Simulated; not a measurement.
Base system: ZnSe in the zinc blende structure (space group F-43m, No. 216; a = 5.733 Å). Axes: x, y, z lie along the cube axes.

Computed with PBE, spin-orbit coupling left out, earlier PAW set.

For the base:

Band gap: 1.15 eV
Valence-band top at Γ: 0.00, 0.00, 0.00 eV
Shortest interatomic distance: 2.482 Å

Modification: a free-standing slab of 4 layers (8 atoms, 2 a layer) is cut normal to [110], with 15 Å of vacuum and the in-plane cell held at bulk.

Problem. Estimate the effect on the band gap.

Solution. The band gap rises by 0.70 eV to 1.85 eV.

Problem. Predict the new excess energy per area of both faces.

Solution. The excess energy per area of both faces (slab less bulk energy over the cell's area: twice a surface energy) is 0.61 J/m².

Problem. How does this affect the gap character?

Solution. The gap character amounts to direct at Γ.

Problem. What happens to the valence-band top at Γ?

Solution. The valence-band top at Γ (three highest levels, from the VBM) changes from 0.00, 0.00, 0.00 eV to 0.00, -0.34, -0.40 eV.

Problem. Estimate the effect on the shortest interatomic distance.

Solution. The shortest interatomic distance drops by 0.065 Å (2.482 Å → 2.417 Å).

Slab and bulk use different k-meshes, which limits the precision of the excess energy. No phonon test of stability was made. Labels are those of the standard path for the cell's own space group.
